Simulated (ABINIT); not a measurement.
A zone-centre phonon calculation of WSi2 (I4/mmm, 3 atoms in the cell) with ABINIT.

Level of theory: PBE, norm-conserving pseudopotentials (PseudoDojo nc-sr-05 PBE standard) (plane waves; ABINIT).

Input as run:

```
# WSi2, PseudoDojo nc-sr-05 PBE standard
pp_dirpath "./"
pseudos "Si.upf, W.upf"
acell 3*1.0 Angstrom
rprim
        -1.6001850000    1.6001850000    3.9032550000
         1.6001850000   -1.6001850000    3.9032550000
         1.6001850000    1.6001850000   -3.9032550000
natom 3
ntypat 2
znucl 14 74
typat 1 1 2
xcart
        -0.0000000000   -0.0000000000    9.8101903163
        -0.0000000000   -0.0000000000    4.9419755729
         0.0000000000    0.0000000000    0.0000000000
ecut 52 Ry
ixc 11
occopt 7
tsmear 0.1 eV
nband 16
kptopt 1
ngkpt 7 7 7
nshiftk 1
shiftk 0 0 0
istwfk *1
nstep 100
tolvrs1 1.0e-16
ndtset 2
prtwf1 1
getwfk2 1
kptopt2 2
nqpt2 1
qpt2 0 0 0
tolvrs2 1.0e-09
rfphon2 1
asr 0
enunit 2
```

The program printed (abridged):

```
--- !BeginCycle
solver: {iscf: 7, nstep: 100, nline: 4, wfoptalg: 0, }
tolerances: {tolvrs: 1.00E-16, }
...

     iter   Etot(hartree)      deltaE(h)  residm     vres2
 ETOT  1  -84.320464118710    -8.432E+01 8.052E-02 1.771E+01
 ETOT  2  -84.347531428295    -2.707E-02 1.610E-02 2.069E+01
 ETOT  3  -84.350328929242    -2.798E-03 4.645E-03 1.042E+00
 ETOT  4  -84.350471486217    -1.426E-04 1.840E-03 8.167E-04
 ETOT  5  -84.350471635389    -1.492E-07 3.335E-03 1.113E-04
   [... 2 lines left out ...]
 ETOT  8  -84.350471650830    -3.041E-12 5.634E-04 7.154E-10
 ETOT  9  -84.350471650832    -1.975E-12 1.086E-03 2.979E-12
 ETOT 10  -84.350471650831     1.990E-13 6.023E-04 4.947E-15
 ETOT 11  -84.350471650831     2.842E-14 7.396E-04 9.175E-17
 At SCF step   11       vres2   =  9.17E-17 < tolvrs=  1.00E-16 =>converged.

 Cartesian components of stress tensor (hartree/bohr^3)
  sigma(1 1)= -1.58606122E-04  sigma(3 2)=  0.00000000E+00
  sigma(2 2)= -1.58606122E-04  sigma(3 1)=  0.00000000E+00
  sigma(3 3)= -1.58704568E-04  sigma(2 1)=  0.00000000E+00

 ----iterations are completed or convergence reached----

 reduced coordinates (array xred) for    3 atoms
       0.664999999278      0.664999999278      0.000000000000
       0.335000000722      0.335000000722      0.000000000000
       0.000000000000      0.000000000000      0.000000000000
 cartesian forces (eV/Angstrom) at end:
    1     -0.00000000000000    -0.00000000000000     0.12174584178845
    2      0.00000000000000     0.00000000000000    -0.12174584178845
   [... lines left out ...]
 Fermi (or HOMO) energy (hartree) =   0.50795   Average Vxc (hartree)=  -0.46423
 Fermi (or HOMO) energy (eV) =  13.82214   Average Vxc (eV)= -12.63224
total_energy        : -8.43504716508314E+01
-Cartesian components of stress tensor (GPa)         [Pressure=  4.6673E+00 GPa]
 Unit cell volume ucvol=  2.6978880E+02 bohr^3
   [... lines left out ...]
-  3.108421E+02  3.457223E+02  3.457223E+02  4.623557E+02
 Phonon frequencies in Thz     :
- -2.552185E-02  1.988536E-01  1.988536E-01  8.080442E+00  8.080442E+00
-  9.318812E+00  1.036449E+01  1.036449E+01  1.386107E+01
 Phonon energies in Kelvin  :
- -1.224854E+00  9.543455E+00  9.543455E+00  3.877996E+02  3.877996E+02
-  4.472319E+02  4.974166E+02  4.974166E+02  6.652259E+02

 Calculation completed.
```

The run converged in 11 iterations. 

Summary of the result:
- Free energy E − TS = -2295.29 eV
- Fermi level (on the code's own zero) = 13.82 eV
- Pressure = 4.67 GPa (not converged at this cutoff: the same cell gives 6.09 GPa at 74 Ry)
- Largest force (vector length) = 0.122 eV/Å
- Zone-centre frequencies (cm⁻¹; negative means imaginary; no sum rule applied) = -1, 7, 7, 270, 270, 311, 346, 346, 462

The starting cell has typed, rounded lattice constants, without a prior relaxation at this level. Its lattice was rescaled by up to half a per cent. Spin polarisation is off.

Cost on one core of a shared machine: roughly 9 min.
